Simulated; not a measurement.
Consider a 20-atom cell of (Ga,Ir)2O3 started in the corundum structure, site fractions Ga 0.875, Ir 0.125, short-range order -0.14 in the first shell of the mixed sites (0 is random, a negative value favours unlike neighbours), space group P1 at the end. Its start:

```
CELL_PARAMETERS angstrom
      2.54218    -4.40439     0.00070
      2.54185     1.46721     4.54702
     -5.08373    -2.93663     4.54774
ATOMIC_POSITIONS crystal
  Ga 0.99880 0.29310 0.14255
  Ga 0.50088 0.78606 0.64712
  Ga 0.00045 0.71222 0.85367
  Ir 0.49977 0.19343 0.34734
  Ga 0.00471 0.71192 0.36071
  Ga 0.49525 0.21538 0.85316
  Ga 0.99671 0.28456 0.64401
  Ga 0.50404 0.77531 0.13586
  O  0.85694 0.35586 0.40385
  O  0.34642 0.84990 0.90231
  O  0.15373 0.65628 0.60208
  O  0.65402 0.15177 0.09304
  O  0.80059 0.99927 0.75220
  O  0.30086 0.51178 0.25019
  O  0.18633 0.00179 0.24867
  O  0.69835 0.50046 0.75176
  O  0.34402 0.15313 0.60601
  O  0.85174 0.65395 0.09718
  O  0.65465 0.84181 0.40551
  O  0.15176 0.35201 0.90277
```

Levels used, each named beside its values: PBE (plane waves to 420 eV, PAW); PBE with spin-orbit coupling (plane waves to 420 eV, PAW); HSE06 (plane waves to 420 eV, PAW). Geometries and values that name no level are of the first. Values not marked SOC have no spin–orbit coupling; PBE gaps are too small against experiment. Its k-point mesh 5×4×3, Fermi–Dirac width 0.01 eV. HSE06 ran on meshes of its own (3×3×2); its edges and gaps are taken over the mesh and over extra points off it, mostly where PBE has its edges.

### Question
Predict the alloy's volume, bond lengths and gap.

### Answer
- volume per atom: 10.24 Å³
- Ga–O bonds: 2.035 Å on average, from 1.923 to 2.195 (42)
- Ir–O bonds: 2.072 Å on average, from 2.066 to 2.079 (6)
- PBE gap over the mesh and listed points off it: 0.43 eV
- HSE06 gap (3×3×2 mesh): 2.19 eV
- PBE+SOC gap over the mesh and listed points off it: 0.19 eV
